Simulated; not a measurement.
## Pressure series in BN

Base system: BN in the h-BN type structure (space group P6_3/mmc, No. 194; a = 2.506 Å, c = 6.615 Å).

Cell and atoms are relaxed at each pressure.

Calculations: PBE-D3(BJ) (PAW; 420 eV plane waves; no SOC).

Two rows of this table had their results exchanged by mistake.

```tsv
pressure	volume per atom (Å³)	shortest distance (Å)	band gap
P = −1 GPa	9.43	1.449	4.31 eV
P = 1.8 GPa	8.56	1.445	4.16 eV
P = 4.2 GPa	8.18	1.442	4.09 eV
P = 9 GPa	7.70	1.437	4.04 eV
P = 18 GPa	7.12	1.430	3.95 eV
P = 30 GPa	5.94	1.407	3.64 eV
P = 45 GPa	6.24	1.414	3.72 eV
P = 60 GPa	6.63	1.422	3.86 eV
```

Which two?

The rows for P = 30 GPa and P = 60 GPa: the volume has to fall steadily with pressure, so 6.63 Å³ belongs to P = 30 GPa and 5.94 Å³ to P = 60 GPa.

Each relaxation kept the symmetry of its starting cell; stability was not tested. The cell may lie outside the range where this phase exists.
